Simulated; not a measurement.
System: SrSnO3 (I4/mcm, No. 140, 10 atoms in the cell; start mp-12867; a measured phase of this formula has another space group). Method: r²SCAN-D4 (plane waves, PAW).

Numerical settings: plane-wave cutoff 500 eV, 10×10×10 k mesh, gaussian smearing 0.02 eV, scalar-relativistic PAW data made under PBE.

Cell (relaxed at this level):

```cif
data_O6Sn2Sr2
_chemical_formula_sum 'Sr2 Sn2 O6'
_space_group_name_H-M_alt 'P 1'
_space_group_IT_number 1
_cell_length_a 5.73523
_cell_length_b 5.73523
_cell_length_c 5.73523
_cell_angle_alpha 120.841
_cell_angle_beta 120.841
_cell_angle_gamma 88.550
loop_
_space_group_symop_operation_xyz
  'x, y, z'
loop_
_atom_site_label
_atom_site_type_symbol
_atom_site_fract_x
_atom_site_fract_y
_atom_site_fract_z
_atom_site_occupancy
Sr1 Sr 0.75000 0.25000 0.50000 1
Sr2 Sr 0.25000 0.75000 0.50000 1
Sn1 Sn 0.00000 0.00000 0.00000 1
Sn2 Sn 0.50000 0.50000 0.00000 1
O1 O 0.30270 0.80270 0.10540 1
O2 O 0.69730 0.19730 0.89460 1
O3 O 0.80270 0.69730 0.50000 1
O4 O 0.19730 0.30270 0.50000 1
O5 O 0.25000 0.25000 0.00000 1
O6 O 0.75000 0.75000 0.00000 1
```

Problem. Give the computed band gap.

Solution. 
band gap: 2.63 eV (on the SCF k mesh)

Note: the relaxation could not lower the start's symmetry, so the cell can be a saddle point above a distorted one.

Spin–orbit coupling is not included.

Cost on a shared machine: very roughly 5 core-minutes.

A start named mp-… is a Materials Project structure, which need not be a measured phase.
